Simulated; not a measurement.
Consider TiB2 (space group P6/mmm, No. 191; a = 3.032 Å, c = 3.224 Å; relaxed with 0.1 eV smearing). Axes: x lies along a and z along c of the hexagonal cell.

Method: PBE, PAW, 420 eV (no SOC), earlier PAW set.

Before the change:

```
Item                            Result
-----------------------------  -------
Shortest interatomic distance  1.751 Å
```

The change: biaxial strain −0.84 %, plane normal [001], relaxed out of plane (Cartesian); in-plane vectors clamped, the third vector and the atoms free.

Task: What happens to the shortest interatomic distance and in-plane stress?

Result: The shortest interatomic distance drops by 0.015 Å (1.751 Å → 1.736 Å); the mean in-plane stress (compression positive) is +5.8 GPa.

Stability against distortions was not tested. The final runs are not spin-polarised.
